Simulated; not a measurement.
rock salt NaCl, (001) cell, strained to MgSe (held in plane at the lattice of MgSe): strain -3.33 and -3.33 % in plane, +1.76 % along the normal after relaxing.

```xyz
4
Lattice="3.8945 0.0000 0.0000 0.0000 3.8945 0.0000 0.0000 0.0000 5.7977" Properties=species:S:1:pos:R:3 pbc="T T T"
Na     0.0000     0.0000     0.0000
Cl     1.9473     1.9473     0.0000
Na     1.9473     1.9473     2.8989
Cl     0.0000     0.0000     2.8989
```

Levels used, each named beside its values: PBE (plane waves to 420 eV, PAW); r2SCAN (plane waves to 500 eV, PAW); PBE with spin-orbit coupling (plane waves to 420 eV, PAW); HSE06 (plane waves to 420 eV, PAW); HSE06 with spin-orbit coupling (plane waves to 420 eV, PAW). Geometries and values that name no level are of the first. Values not marked SOC have no spin–orbit coupling; PBE gaps are too small against experiment. Its k-point mesh 8×8×5, Fermi–Dirac width 0.01 eV. HSE06 ran on meshes of its own (5×5×4, 4×4×3); its edges and gaps are taken over the mesh and over extra points off it, mostly where PBE has its edges.

All levels ran on one geometry.

```csv
level,mesh,gap (eV),valence edge over the mean potential (eV),conduction edge (eV)
PBE,8×8×5,5.17,-0.85,4.31
r2SCAN,8×8×5,5.96,-1.28,4.68
HSE06,5×5×4,___,___,___
PBE+SOC,8×8×5,5.13,-0.82,4.31
HSE06+SOC,4×4×3,___,___,___
```

Question: Fill in the missing entries.

Answer: 
- HSE06, gap (eV): 6.54
- HSE06, valence edge over the mean potential (eV): -1.85
- HSE06, conduction edge (eV): 4.69
- HSE06+SOC, gap (eV): 6.51
- HSE06+SOC, valence edge over the mean potential (eV): -1.81
- HSE06+SOC, conduction edge (eV): 4.70
